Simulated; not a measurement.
Starting structure for a constructed model of the (111)B surface of zinc-blende ZnSe, Se-terminated, 2x2 Zn adatom at T1 (bottom of the slab: 2 H on 4 bottom sites).

```yaml
crystal:
  lattice:
    - [8.10981, 0.00000, 0.00000]
    - [-4.05491, 7.02331, 0.00000]
    - [0.00000, 0.00000, 31.00000]
  atoms:
    - { symbol: Zn, position: [0.33333, 0.16667, 0.31145] }
    - { symbol: Zn, position: [0.83333, 0.16667, 0.31145] }
    - { symbol: Zn, position: [0.33333, 0.66667, 0.31145] }
    - { symbol: Zn, position: [0.83333, 0.66667, 0.31145] }
    - { symbol: Se, position: [0.16667, 0.33333, 0.33815] }
    - { symbol: Se, position: [0.66667, 0.33333, 0.33815] }
    - { symbol: Se, position: [0.16667, 0.83333, 0.33815] }
    - { symbol: Se, position: [0.66667, 0.83333, 0.33815] }
    - { symbol: Zn, position: [0.16667, 0.33333, 0.41825] }
    - { symbol: Zn, position: [0.66667, 0.33333, 0.41825] }
    - { symbol: Zn, position: [0.16667, 0.83333, 0.41825] }
    - { symbol: Zn, position: [0.66667, 0.83333, 0.41825] }
    - { symbol: Se, position: [0.00000, 0.00000, 0.44495] }
    - { symbol: Se, position: [0.50000, 0.00000, 0.44495] }
    - { symbol: Se, position: [0.00000, 0.50000, 0.44495] }
    - { symbol: Se, position: [0.50000, 0.50000, 0.44495] }
    - { symbol: Zn, position: [0.00000, 0.00000, 0.52505] }
    - { symbol: Zn, position: [0.50000, 0.00000, 0.52505] }
    - { symbol: Zn, position: [0.00000, 0.50000, 0.52505] }
    - { symbol: Zn, position: [0.50000, 0.50000, 0.52505] }
    - { symbol: Se, position: [0.33333, 0.16667, 0.55175] }
    - { symbol: Se, position: [0.83333, 0.16667, 0.55175] }
    - { symbol: Se, position: [0.33333, 0.66667, 0.55175] }
    - { symbol: Se, position: [0.83333, 0.66667, 0.55175] }
    - { symbol: Zn, position: [0.33333, 0.16667, 0.63185] }
    - { symbol: Zn, position: [0.83333, 0.16667, 0.63185] }
    - { symbol: Zn, position: [0.33333, 0.66667, 0.63185] }
    - { symbol: Zn, position: [0.83333, 0.66667, 0.63185] }
    - { symbol: Se, position: [0.16667, 0.33333, 0.65855] }
    - { symbol: Se, position: [0.66667, 0.33333, 0.65855] }
    - { symbol: Se, position: [0.16667, 0.83333, 0.65855] }
    - { symbol: Se, position: [0.66667, 0.83333, 0.65855] }
    - { symbol: H, position: [0.33333, 0.16667, 0.26016] }
    - { symbol: H, position: [0.83333, 0.66667, 0.26016] }
    - { symbol: Zn, position: [0.16667, 0.33333, 0.73984] }
```

All values below come from PBE (plane waves to 420 eV, PAW).

Slab: 35 atoms, 14.9 Å thick at the start with caps and adatoms; k 3x3x1, smearing 0.025 eV, dipole-corrected; 8 atoms held, the rest relaxed; symmetry of the start imposed; no spin (no spin-polarised run to compare, though such a face may carry moments), no spin-orbit, no U. Held atoms (counted from 1): 9, 10, 11, 12, 13, 14, 15, 16.

Q: Which atoms move most when this structure relaxes, how far, and what energy is gained?

A: the energy falls by 1.40 eV. In PBE it lies 0.40 eV a 1x1 cell over the lowest computed structure of the same composition (2x2 Zn adatom at H3). Moves over a fifth of the largest (Å, atoms counted from 1):

| atom | Δx | Δy | Δz |
|---|---|---|---|
| Zn2 | -0.03 | 0.02 | 0.60 |
| Zn3 | -0.04 | 0.02 | 0.60 |
| Zn35 | 0.00 | 0.00 | -0.60 |
| Se29 | 0.00 | 0.00 | -0.43 |
| Zn1 | 0.15 | -0.09 | -0.37 |
| Zn4 | 0.15 | -0.09 | -0.36 |
| H33 | 0.03 | -0.02 | -0.31 |
| H34 | 0.02 | -0.01 | -0.31 |
| Zn26 | -0.20 | -0.12 | 0.02 |
| Zn27 | 0.00 | 0.23 | 0.02 |
| Zn25 | 0.20 | -0.12 | 0.02 |
| Se30 | 0.00 | 0.02 | 0.14 |
| Se31 | -0.02 | -0.01 | 0.14 |
| Se32 | 0.01 | -0.01 | 0.14 |

Path of the relaxation:

```
step  E − E_final (eV)
----  ----------------
1                1.397
2                0.692
3                0.230
4                0.039
5                0.003
6                0.000
7                0.000
```
